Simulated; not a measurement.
**MoS2 (3R polytype, R3m, No. 160, 3 atoms in the cell; start mp-1434; the more common 2H polytype has another space group)**

Method: r²SCAN0 (plane waves, PAW).

Run with plane-wave cutoff 520 eV, 10×10×10 k mesh, Fermi–Dirac smearing 0.01 eV, no spin polarisation, scalar-relativistic PAW data made under PBE.

Cell (relaxed with PBEsol):

```xyz
3
Lattice="1.5716 0.9073 6.2857 -1.5716 0.9073 6.2857 0.0000 -1.8147 6.2857" Properties=species:S:1:pos:R:3 pbc="T T T"
Mo     0.0000     0.0000    18.8529
S      0.0000     0.0000     7.8398
S      0.0000     0.0000     4.7237
```

For 3R-MoS2, the band gap comes out as 2.38 eV and the smallest direct gap on the k points sampled comes out as 3.28 eV. The mesh misses the point K, where the direct gap of MoS2 is smallest, so the true smallest direct gap at this level is lower. The direct gap at Γ is 5.05 eV.

Note: cell and atoms aren't relaxed at this level (largest force component 0.33 eV/Å, pressure -0.4 GPa); the cell has widely spaced layers and the level no dispersion term, so their spacing and the moduli can rest on weak binding.

Spin–orbit coupling is not included.

The computed numbers hold no vibrational or temperature effects.

Computing time: about 20 core-minutes (a rough figure).

The start named mp-1434 is a Materials Project structure.
